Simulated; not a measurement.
Base system: BaTiO$_{3}$ in the cubic perovskite structure (space group Pm-3m, No. 221; a = 4.019 Å).

The values are results of Kohn–Sham DFT with the PBE functional, run with PAW and 420 eV plane waves, no spin-orbit coupling, not measurements.

Before the change:

| Quantity | Result |
|---|---|
| Gap between the host's bands | 1.78 eV |
| Gap character | indirect, R → Γ |

The change: hole doping at 2.0×10^21 cm⁻³ (0.130 per cell), with a uniform compensating background at fixed cell and a 300 K Fermi–Dirac width.

Task: What does the calculation give for the gap between the host's bands after the change?

Result: The gap between the host's bands grows by 0.05 eV to 1.84 eV.

Task: Estimate the effect on the Fermi level from band edge.

Result: The Fermi level relative to the doped band's edge (positive inside the band; to 0.05 eV) comes out as +0.05 eV.

Task: What happens to the gap character?

Result: The gap character remains indirect, R → Γ.

Charged cell with a jellium background: band edges are those of the host's band count, energies are not comparable with the neutral cell, and many-body gap narrowing is missing. Relaxations started from symmetric cells, and stability against distortions was not tested. The final runs are not spin-polarised. Many cubic perovskites are stable only at high temperature; tilts and polar distortions were not tested. This is not the structure that BaTiO3 has at room temperature and ambient pressure.
